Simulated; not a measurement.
Cost and result by functional for the adsorption energy of H on the 1x1 (0001) surface of hexagonal La2O3 (cut with top plane O), one in a 2x2 cell, started at the site 'top O', in the program (plane waves, PAW). Single points on the PBE structure, on one kind of machine; costs are rough ratios of the slab run's core time (references not counted) to the cheapest single point. r2SCAN's cost holds its higher cutoff (500 against 420 eV). Differences are taken against r2SCAN for comparison alone: no measured value is at hand, so the table doesn't rank accuracy. The points keep PBE's geometry, so the relaxation of a polaron and the settling of charge on one site are left out.

Host crystal: hexagonal La2O3, with a band gap (PBE, scalar-relativistic without spin-orbit coupling).

Slab: 41 atoms, 10.5 Å thick at the start under the adsorbate (thin: gaps and levels are the slab's own); k 3x3x1, smearing 0.01 eV, dipole-corrected; 20 atoms held, the rest relaxed; symmetry of the start imposed; spin-polarised, ending with about 0.8 μB a cell; orders that need a larger cell were not tried, no spin-orbit, no U, no dispersion correction. At the end it is bonded to O. In PBE it is, or lies within 0.03 eV of, the lowest of the starts that converged. These notes are the PBE run's. RPBE: The program's check for a lower electronic state was not made. r2SCAN: The program's check for a lower electronic state was not made. Adsorption energies are against ½ H2(g). A negative adsorption energy means that the adsorbate is more stable on the surface than in its reference.

```csv
functional,relative cost,adsorption energy (eV),less r2SCAN (eV)
RPBE,1,1.61,-0.08
r2SCAN,2,1.69,0.00
PBE (the relaxed run's value),–,1.51,-0.18
```

The values span 0.18 eV, while the single points' costs differ by a factor of roughly 2. Differences are of unrounded values.

The program is an electronic-structure code.
